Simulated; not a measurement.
## AlHO2, pressure series

The parent structure is AlHO$_{2}$ (space group Cmc2_1, No. 36; a = 2.869 Å, b = 11.883 Å, c = 3.715 Å; layered, stacked along the b axis).

Cell and atoms are relaxed at each pressure.

Level of theory: PBEsol, no spin-orbit coupling.

```json
[
 {"case": "base", "band gap": "5.40 eV", "smallest direct gap": "5.41 eV", "density": "3.15 g/cm³"},
 {"case": "pressure −2 GPa", "band gap": "5.25 eV", "smallest direct gap": "–", "density": "3.08 g/cm³"},
 {"case": "pressure 0.3 GPa", "band gap": "5.43 eV", "smallest direct gap": "5.43 eV", "density": "3.15 g/cm³"},
 {"case": "pressure 0.7 GPa", "band gap": "5.45 eV", "smallest direct gap": "5.46 eV", "density": "3.17 g/cm³"},
 {"case": "pressure 3 GPa", "band gap": "5.61 eV", "smallest direct gap": "5.62 eV", "density": "3.23 g/cm³"},
 {"case": "pressure 5 GPa", "band gap": "___", "smallest direct gap": "___", "density": "___"},
 {"case": "pressure 10 GPa", "band gap": "6.05 eV", "smallest direct gap": "6.06 eV", "density": "3.39 g/cm³"}
]
```

**Question.** Complete the table.

**Answer.** 
- pressure 5 GPa, band gap: 5.75 eV
- pressure 5 GPa, smallest direct gap: 5.75 eV
- pressure 5 GPa, density: 3.28 g/cm³

Load acts through the strain it causes; cell and atoms are relaxed under it. Stability against distortions was not tested. Competing high-pressure phases were not computed. No dispersion term is included in the PBEsol runs.
